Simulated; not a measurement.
# HfO2 under a change: x(C) = 0.125, 12 atoms, Cm

The reference is HfO2 in the fluorite structure (space group Fm-3m, No. 225; a = 5.098 Å).

The other end (x = 1) is HfC2 in the fluorite structure (space group Fm-3m, No. 225; a hypothetical phase, not in the database extracts checked): 12.48 Å³/atom, gap zero; this end may not be an ambient phase.

Now apply this change: C replaces 12.5 % of the O, ordered in a cell of 12 atoms (starting symmetry Cm) and fully relaxed.

Level of theory: DFT with PBE, PAW potentials and a 420 eV plane-wave cutoff, spin-orbit coupling left out. k-mesh 10×10×5 (Γ-centred); smearing 0.05 eV (Fermi–Dirac), for the changed cell.

Volume per atom: 11.69 Å³ (base 11.04 Å³)
Band gap: 0.31 eV (base 3.75 eV)
Gap character (in this cell's own zone, which can be folded): indirect, k = (0.200, -0.300, -0.400) in the run's primitive reciprocal basis → M₂
Mixing energy: +0.17 eV/atom (to 0.01 eV only: unlike meshes or grids) (against an end that may be hypothetical)
Deviation of the volume from the linear (Vegard-type) interpolation: +4.2 %

Each cell is one ordered arrangement of few atoms, which overstates ordering effects compared with a random alloy. Spin-orbit coupling, missing from the scalar runs, can matter with Hf. No phonon test of stability was made. The final runs are not spin-polarised. This is not the structure that HfO2 has at room temperature and ambient pressure. Labels are those of the standard path for the cell's own space group.
